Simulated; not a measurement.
The structure below was relaxed with PBEsol-D3(BJ) (PAW; 420 eV plane waves; without spin-orbit coupling).

Space group Cmce (No. 64); a = 4.473 Å, b = 12.102 Å, c = 4.574 Å, α = 90.00°, β = 90.00°, γ = 90.00°

```tsv
atom	site	symmetry	x	y	z
Bi	8f	m..	0.0000	0.1263	0.0127
```

Write out a cell with all atoms.


```
Bi
1.0
    4.47315     0.00000     0.00000
    0.00000    12.10189     0.00000
    0.00000     0.00000     4.57367
Bi
8
Cartesian
  2.23658   7.57903   0.05816
  0.00000  10.57380   4.51551
  0.00000   7.57903   2.22867
  2.23658  10.57380   2.34500
  0.00000   1.52809   0.05816
  2.23658   4.52285   4.51551
  2.23658   1.52809   2.22867
  0.00000   4.52285   2.34500
```
This is the conventional cell.

A substituted structure can be a hypothetical phase: it was relaxed in the symmetry of its start and not tested for stability.
